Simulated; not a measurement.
Start from WSe$_{2}$ in the 2H-MoS2 type structure (space group P6_3/mmc, No. 194; a = 3.230 Å, c = 12.411 Å; layered, stacked along the Cartesian z axis).

Now apply this change: the layers are restacked (two layers a cell, second shifted by a/√3 one way, start P-6m2; a/√3 is a third of the long diagonal of a hexagonal layer's cell, and shifts in brackets are in units of the in-plane vectors) and relaxed.

Levels (PAW, earlier PAW set): PBEsol-D3(BJ) (420 eV, scalar-relativistic without spin-orbit coupling); PBEsol+SOC (420 eV, noncollinear with spin-orbit coupling).

The geometry is relaxed with PBEsol-D3(BJ).

| Quantity | Result |
|---|---|
| PBEsol-D3(BJ) width of the top valence band | 1.63 eV |
| PBEsol-D3(BJ) smallest direct gap | 1.66 eV |
| PBEsol-D3(BJ) band gap | 0.71 eV |

With PBEsol+SOC at the same geometry, the hole mass is 1.3 mₑ along c, 0.58 mₑ across (at Γ); the width of the top valence band drops by 0.08 eV (1.63 eV → 1.55 eV); the smallest direct gap shrinks by 0.336 eV (1.66 eV → 1.33 eV); the band gap drops by 0.155 eV (0.71 eV → 0.55 eV).

Single points use the geometry relaxed with PBEsol-D3(BJ). The spin-orbit shifts are approximate. With W present, leaving out spin-orbit coupling can change the band edges. Effective masses come from finite differences of ±0.01 Å⁻¹. Stability against distortions was not tested.
